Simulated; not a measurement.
Starting geometry of a relaxation of a model of amorphous Al$_{28}$O$_{43}$Ca, as a machine-learned potential (CHGNet) left it. It is a model cell: composition and starting density were chosen by hand, and all elements were melted together.

```
CELL_PARAMETERS angstrom
      9.25551     0.00000     0.00000
      0.00000     9.25551     0.00000
      0.00000     0.00000     9.25551
ATOMIC_POSITIONS crystal
  Al 0.04934 0.94957 0.47526
  Al 0.29127 0.17326 0.51599
  Al 0.78147 0.40682 0.49115
  Al 0.73889 0.93645 0.52163
  Al 0.74853 0.40221 0.12910
  Al 0.40423 0.54854 0.87103
  Al 0.36037 0.64814 0.12091
  Al 0.11534 0.48363 0.57156
  Al 0.33037 0.22505 0.85258
  Al 0.62801 0.65723 0.32840
  Al 0.01095 0.12636 0.99538
  Al 0.28221 0.73968 0.38931
  Al 0.65218 0.66157 0.65875
  Al 0.57360 0.24593 0.32177
  Al 0.44575 0.42159 0.60647
  Al 0.47448 0.95655 0.32391
  Al 0.98148 0.23451 0.35027
  Al 0.76859 0.16830 0.75551
  Al 0.29783 0.77907 0.67613
  Al 0.52348 0.00082 0.72201
  Al 0.33238 0.95193 0.00153
  Al 0.13331 0.38217 0.05675
  Al 0.79339 0.98967 0.22251
  Al 0.06656 0.83784 0.14760
  Al 0.61124 0.16217 0.03526
  Al 0.86516 0.44785 0.82472
  Al 0.08369 0.62996 0.90360
  Al 0.98986 0.90529 0.75018
  O  0.98142 0.49250 0.00296
  O  0.46810 0.60560 0.66598
  O  0.50032 0.65628 0.99244
  O  0.13914 0.98146 0.03674
  O  0.06352 0.25248 0.17664
  O  0.30309 0.46832 0.04128
  O  0.38592 0.86876 0.48427
  O  0.78525 0.30680 0.31442
  O  0.17132 0.69378 0.08797
  O  0.41599 0.13882 0.37499
  O  0.65111 0.85155 0.36173
  O  0.11794 0.13155 0.45742
  O  0.57337 0.36428 0.47749
  O  0.88194 0.04672 0.38370
  O  0.88082 0.83326 0.16690
  O  0.25148 0.65296 0.81788
  O  0.90383 0.86511 0.58106
  O  0.38630 0.86894 0.17000
  O  0.66695 0.09695 0.59685
  O  0.72365 0.57967 0.18672
  O  0.40836 0.12906 0.99923
  O  0.98368 0.40644 0.45478
  O  0.14851 0.25105 0.91142
  O  0.93538 0.07978 0.80883
  O  0.43751 0.37429 0.79716
  O  0.57203 0.32186 0.14510
  O  0.72100 0.59601 0.48943
  O  0.63306 0.84672 0.66394
  O  0.96981 0.78036 0.88618
  O  0.12747 0.84441 0.33270
  O  0.20714 0.64732 0.53468
  O  0.39055 0.89168 0.82312
  O  0.63569 0.07820 0.86392
  O  0.03235 0.50738 0.74096
  O  0.27214 0.36609 0.54659
  O  0.83562 0.10518 0.07771
  O  0.42748 0.62965 0.30511
  O  0.80655 0.33596 0.67090
  O  0.76386 0.32968 0.94626
  O  0.37324 0.13092 0.68436
  O  0.61146 0.06325 0.21664
  O  0.15238 0.91011 0.64973
  O  0.74500 0.59269 0.80188
  Ca 0.73648 0.73711 0.99189
```

All values below come from PBE, scalar-relativistic without spin-orbit coupling (plane waves to 420 eV, PAW). Sampling: the zone centre alone; Fermi-Dirac width 0.02 eV; no spin polarisation. The cell may change its shape at fixed volume.

Bonds are counted up to Al-Al 2.66 Å, Al-O 2.36 Å, Al-Ca 3.27 Å, O-O 1.58 Å, O-Ca 2.90 Å, Ca-Ca 3.87 Å. Two cations that share two anions don't count as bonded, nor two that share one unless they lie closer than Al-Al 2.59 Å, Al-Ca 3.18 Å, Ca-Ca 3.77 Å.

**Question.** What does the relaxation do?

**Answer.** The energy falls by 36 meV/atom in 41 steps, and the largest force component goes from 0.27 to 0.013 eV/Å. Self-consistency was reached. Stress components of up to 4.6 GPa stay. Mean coordination at one set of cut-offs (metal atoms count anions alone where O, N, F or Cl are present): Al 4.64 to 4.57, O 3.14 to 3.12, Ca 5.00 to 6.00.

**Question.** Which 6 atoms move most, and how (Å, apart from the cell's own change and a common shift)?

**Answer.** 
| atom | dx | dy | dz |
|---|---|---|---|
| Al5 | -0.91 | 0.60 | -0.24 |
| O54 | -0.64 | 0.61 | 0.61 |
| Al7 | 0.06 | -0.97 | 0.32 |
| O60 | 0.71 | -0.02 | 0.67 |
| O37 | 0.36 | -0.17 | 0.86 |
| O67 | -0.57 | 0.20 | 0.27 |
